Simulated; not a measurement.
## PBE-D3(BJ) against r2SCAN+rVV10: SnSe2, electrons 5.0×10^21 cm⁻³

The parent structure is SnSe2 in the CdI2 type structure (space group P-3m1, No. 164; a = 3.840 Å, c = 6.006 Å; layered, stacked along the Cartesian z axis).

(Cell as relaxed with PBE-D3(BJ).)

Levels (PAW): PBE-D3(BJ) (420 eV, no SOC); r2SCAN+rVV10 (500 eV, no spin-orbit coupling).

Each level relaxes its own structure.

```csv
base,PBE-D3(BJ),r2SCAN+rVV10
volume per atom,25.57 Å³,26.33 Å³
lattice parameter a,384.0 pm,382.6 pm
band gap,0.36 eV,0.92 eV
```

Modification: electrons 5.0×10^21 cm⁻³, on a uniform background at fixed cell.

| quantity | PBE-D3(BJ) | r2SCAN+rVV10 |
|---|---|---|
| gap between the host's bands | 0.18 eV | 0.73 eV |
| largest internal atomic displacement | 0.051 Å | 0.039 Å |
| gap character | indirect, K–Γ (79 % along) → k = (0, 0.444, 0.300) in the run's primitive reciprocal basis | indirect, k = (0, 0.167, -0.100) in the run's primitive reciprocal basis → k = (0, 0.444, 0.400) in the run's primitive reciprocal basis |
| shift of the gap caused by the change | -0.18 eV | -0.19 eV |
| Fermi level relative to the doped band's edge (positive inside the band; to 0.05 eV) | +0.70 eV | +0.70 eV |

PBE-D3(BJ)'s gap between the host's bands lies 0.556 eV below r2SCAN+rVV10's; PBE-D3(BJ)'s largest internal atomic displacement lies 0.0114 Å above r2SCAN+rVV10's; both gaps are indirect, with the band edges at different k-points; the two agree on the Fermi level from band edge. Neither level is exact; r2SCAN+rVV10 is the comparison here, not a measurement.

Charged cell with a jellium background: band edges are those of the host's band count, energies are not comparable with the neutral cell, and many-body gap narrowing is missing. No phonon test of stability was made.
